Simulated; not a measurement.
P under a change: biaxial strain +0.35 %, plane normal [001], relaxed out of plane

Base system: P in the black-P type structure (space group Cmce, No. 64; a = 3.350 Å, b = 9.898 Å, c = 3.827 Å; layered, stacked along the Cartesian y axis). Relaxation at this level shrank c from 4.38 Å in the starting cell to 3.83 Å, and the result is a collapsed, metallic form; real black phosphorus at ambient pressure is a semiconductor with a longer c axis. Axes: x, y, z lie along a, b, c of the conventional cell.

It is then changed as follows: biaxial strain +0.35 %, plane normal [001], relaxed out of plane (Cartesian); in-plane vectors clamped, the third vector and the atoms free.

All numbers come from PBEsol-D3(BJ) (plane waves to 420 eV, PAW, without spin-orbit coupling). Γ-centred 15×15×12 mesh, Fermi–Dirac width 0.05 eV.

- Volume per atom = 15.92 Å³ (base 15.86 Å³)
- Space group = Cmce (No. 64) (base Cmce (No. 64))
- Shortest interatomic distance = 2.237 Å (base 2.234 Å)
- Band gap = zero (base zero)
- Out-of-plane strain = -0.31 % (rough)
- Mean in-plane stress (compression positive) = -0.5 GPa (rough)

Without a gap, meshes like the base's 15×15×12 leave anisotropic stresses uncertain by several tenths of a GPa, and small strain energies with them. Whether these cells are dynamically stable was not tested.

The program is a code for electronic structure.
